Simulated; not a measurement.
A calculation on HfO2 (Pca2₁, No. 29, 12 atoms in the cell; start mp-685097; a measured phase of this formula has another space group) returned cohesive energy 8.90 eV/atom, band gap 4.33 eV.

Q: Which level of theory produced these numbers?
A) r²SCAN+rVV10
B) r²SCAN
C) PBEsol
D) LDA

A: D, LDA

The others give: PBEsol 8.16 eV/atom, 4.34 eV; r²SCAN 7.80 eV/atom, 4.94 eV; r²SCAN+rVV10 7.98 eV/atom, 4.94 eV.

Unless a cell is named, each level is at its own relaxed cell (LDA 10.73, PBEsol 11.02, r²SCAN 11.13, r²SCAN+rVV10 11.03 Å³/atom).

Levels without +SOC have no spin–orbit coupling; where heavier elements are present it shifts gaps, mostly down, and can invert bands. Density-functional gaps are differences of (generalised) Kohn–Sham levels.

Caveats: the relaxation could not lower the start's symmetry, so the cell can be a saddle point above a distorted one (PBEsol, r²SCAN, r²SCAN+rVV10, LDA). The program's density-functional and Hartree–Fock values are scalar-relativistic unless marked +SOC, with PAW data made under PBE.

A start named mp-… is a Materials Project structure, which need not be a measured phase.
